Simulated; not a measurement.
## Bi2Se3 with two functionals, Se → Te

Take Bi₂Se₃ in the Bi2Te3 type structure (space group R-3m, No. 166; a = 4.1443 Å, c = 28.4480 Å (hexagonal axes)) as the base.

(Cell as relaxed with PBE-D3(BJ).)

Levels (PAW): PBE-D3(BJ) (420 eV, spin-orbit coupling left out); r2SCAN+rVV10 (500 eV, without spin-orbit coupling).

Each level relaxes its own structure.

```json
[
 {"base": "volume per atom", "PBE-D3(BJ)": "28.21 Å³", "r2SCAN+rVV10": "29.02 Å³"},
 {"base": "lattice parameter a", "PBE-D3(BJ)": "4.144 Å", "r2SCAN+rVV10": "4.145 Å"},
 {"base": "band gap", "PBE-D3(BJ)": "0.16 eV", "r2SCAN+rVV10": "0.60 eV"}
]
```

One thing is altered: Te takes the place of Se on all its sites, then cell and atoms are relaxed.

```json
[
 {"quantity": "electron mass", "PBE-D3(BJ)": "0.13 mₑ along c, 0.074 mₑ across (at Γ)", "r2SCAN+rVV10": "?"},
 {"quantity": "hole mass", "PBE-D3(BJ)": "0.14 mₑ along c, 0.052 mₑ across (at Γ)", "r2SCAN+rVV10": "?"},
 {"quantity": "lattice parameter a", "PBE-D3(BJ)": "4.387 Å", "r2SCAN+rVV10": "?"}
]
```

Task: What does r2SCAN+rVV10 give?

Result: 
- electron mass, r2SCAN+rVV10: 0.43 mₑ along c, 0.090 mₑ across (at Γ)
- hole mass, r2SCAN+rVV10: 0.43 mₑ along c, 0.12 mₑ across (at Γ)
- lattice parameter a, r2SCAN+rVV10: 4.394 Å

PBE-D3(BJ)'s lattice parameter a lies 0.007 Å below r2SCAN+rVV10's (0.2 %). Neither level is exact; r2SCAN+rVV10 is the comparison here, not a measurement.

Spin-orbit coupling, missing from these runs, inverts the band edges at Γ in both compounds and reshapes them, so these masses compare the two functionals' scalar bands and are not those of the real materials. Masses are band curvatures over ±0.01 Å⁻¹ around the edge. Whether these cells are dynamically stable was not tested. Both compounds are narrow-gap semiconductors in reality too, but gaps without spin-orbit coupling can't be set against measured ones.
